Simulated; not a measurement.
Start from CsPbBr3 in the cubic perovskite structure (space group Pm-3m, No. 221).

```
CsPbBr3
1.0
    6.00278     0.00000     0.00000
    0.00000     6.00278     0.00000
    0.00000     0.00000     6.00278
Cs Pb Br
1 1 3
Cartesian
  0.00000   0.00000   0.00000
  3.00139   3.00139   3.00139
  3.00139   0.00000   3.00139
  0.00000   3.00139   3.00139
  3.00139   3.00139   0.00000
```

Cartesian axes are those of the cell as printed.

Computed with PBE/PAW, no spin-orbit coupling.

Now apply this change: biaxial strain +3.00 %, plane normal [001], relaxed out of plane (Cartesian); in-plane vectors clamped, the third vector and the atoms free.

**Question.** Predict the new in-plane stress and out-of-plane strain.

**Answer.** The mean in-plane stress (compression positive) amounts to -1.2 GPa; the out-of-plane strain amounts to -0.87 %.

Stability against distortions was not tested. Many cubic perovskites are stable only at high temperature; tilts and polar distortions were not tested. This is not the structure that CsPbBr3 has at room temperature and ambient pressure.
